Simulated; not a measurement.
The slab is Si(100) 2x1 dimer surface, one row of 4 dimers, 5 layers, bottom layer H-capped and fixed, every top atom capped by H; cell 7.7 x 15.3 Å; two neighbouring H replaced by OH; about 5 Å thick over the host's atoms, 24 atoms held; the lower dihydride is canted and the layers over it are shifted sideways by a few tenths of an Å, alike in all states. Computed with PBE-D3(BJ) (plane waves to 420 eV, PAW). k mesh 2 x 1 x 1. The slab states were run without spin polarisation. Results hold for this slab, coverage and mesh. Energies are static: no zero-point or thermal part. Each state was relaxed from one prepared geometry.

End state of this step: the surface fragment of SiCl4 exchanges a second ligand with a neighbouring O-H group. Atoms near the product:

```
atom     x (Å)  y (Å)   z (Å)
------  ------  -----  ------
H(30)    1.110  4.445   9.003
H(31)    4.634  4.457   9.009
Si(32)   1.553  8.322   7.650
Si(34)   4.191  8.313   7.659
O(62)    5.298  8.308   8.936
O(64)    0.427  8.355   8.910
H(65)    1.519  6.542  10.835
Si(a0)  -0.964  8.297   9.741
Cl(a2)  -0.902  6.535  10.821
Cl(a3)   2.814  6.632  10.734
Cl(a4)  -0.976  9.873  11.038
```

Problem. What energy does it take to move HCl into the gas, one a cell, with the surface relaxed behind it, and what are its closest contacts before it leaves?

Solution. 0.32 eV. Its closest contacts to the rest of the cell: H(65)...Cl(a2) 2.42 Å, H(65)...H(30) 2.81 Å, H(65)...O(64) 2.86 Å.
